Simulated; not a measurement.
```
Al2Ti
1.0
    1.95037    -6.02827     0.00000
    1.95037     6.02827     0.00000
    0.00000     0.00000     3.96977
Ti Al
2 4
Direct
  0.84373   0.15627   0.00000
  0.15627   0.84373   0.00000
  0.50000   0.50000   0.00000
  0.00000   0.00000   0.50000
  0.67279   0.32721   0.50000
  0.32721   0.67279   0.50000
```

TiAl₂ (Cmmm), PBEsol, DFPT electron-phonon coupling, linearised Boltzmann equation (plane waves, PAW, scalar-relativistic): the phonon-limited resistivity at 300 K is 13.6 μΩ·cm (x, a), 19.3 μΩ·cm (y, b), 25.2 μΩ·cm (z, c). Third figures are kept for the arithmetic.

### Question
How anisotropic is it, and between which bounds lies a dense polycrystal with random grains and no boundary scattering?

### Answer
Largest over smallest: 1.85. Upper bound, grains in series: (13.6 + 19.3 + 25.2)/3 = 19.4 μΩ·cm. Lower bound, grains side by side: 3/Σ(1/ρ) = 18.2 μΩ·cm. The best single-crystal direction lies 25 % under the lower bound.

### Question
The current-weighted mean free path is 11.3 nm along x and 10.7 nm along z. How does ρ₀ℓ differ between these directions?

### Answer
x: 13.6 × 11.3 = 15.4×10⁻¹⁶ Ω·m²; z: 25.2 × 10.7 = 27×10⁻¹⁶ Ω·m², a ratio of 1.75. The size effect in a wire also hangs on the velocities towards its walls, so the isotropic formulas don't carry over to this crystal.

A metal at this level (no band gap). Only scattering by harmonic phonons is included (no impurities, grain boundaries, electron-electron scattering or thermal expansion). Spin-orbit coupling is left out. Halving the electron mesh (24x24x20) moves the resistivity by up to 8 % at 300 K, the mean free path by up to 4 %. Smearing 0.20 eV; phonons on a 4x4x4 q mesh, which this run doesn't test.

Formula and space group known from diffraction (Crystallography Open Database), not checked to be the room-temperature form: TiAl2 (Cmmm).
